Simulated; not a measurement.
**Pressure series in MoSe2**

The parent structure is MoSe₂ in the 2H-MoS2 type structure (space group P6_3/mmc, No. 194; a = 3.305 Å, c = 13.096 Å; layered, stacked along the Cartesian z axis).

Cell and atoms are relaxed at each pressure.

Level of theory: r2SCAN+rVV10 (PAW; 500 eV plane waves; scalar-relativistic without spin-orbit coupling).

Two rows of this table had their results exchanged by mistake.

```json
[
 {"pressure": "pressure −1 GPa", "volume per atom (Å³)": "21.34", "shortest distance (Å)": "2.532", "band gap": "1.10 eV"},
 {"pressure": "pressure 1.8 GPa", "volume per atom (Å³)": "19.88", "shortest distance (Å)": "2.520", "band gap": "0.85 eV"},
 {"pressure": "pressure 4.2 GPa", "volume per atom (Å³)": "19.19", "shortest distance (Å)": "2.511", "band gap": "0.73 eV"},
 {"pressure": "pressure 9 GPa", "volume per atom (Å³)": "18.21", "shortest distance (Å)": "2.496", "band gap": "0.56 eV"},
 {"pressure": "pressure 18 GPa", "volume per atom (Å³)": "14.06", "shortest distance (Å)": "2.398", "band gap": "zero"},
 {"pressure": "pressure 30 GPa", "volume per atom (Å³)": "15.87", "shortest distance (Å)": "2.445", "band gap": "zero"},
 {"pressure": "pressure 45 GPa", "volume per atom (Å³)": "14.85", "shortest distance (Å)": "2.419", "band gap": "zero"},
 {"pressure": "pressure 60 GPa", "volume per atom (Å³)": "16.99", "shortest distance (Å)": "2.471", "band gap": "0.31 eV"}
]
```

Task: Which two?

Result: The rows for pressure 18 GPa and pressure 60 GPa: the volume has to fall steadily with pressure, so 16.99 Å³ belongs to pressure 18 GPa and 14.06 Å³ to pressure 60 GPa.

The mesh was chosen for an insulator and is coarse for the gapless case. Load acts through the strain it causes; cell and atoms are relaxed under it. Whether these cells are dynamically stable was not tested. Competing high-pressure phases were not computed. All final runs are without spin polarisation. Gaps under 0.05 eV, about the width of the smearing, are given as zero. A zero or small gap of MoSe2 under pressure 30 GPa, MoSe2 under pressure 45 GPa and MoSe2 under pressure 60 GPa can be the functional's error rather than a property of the material.
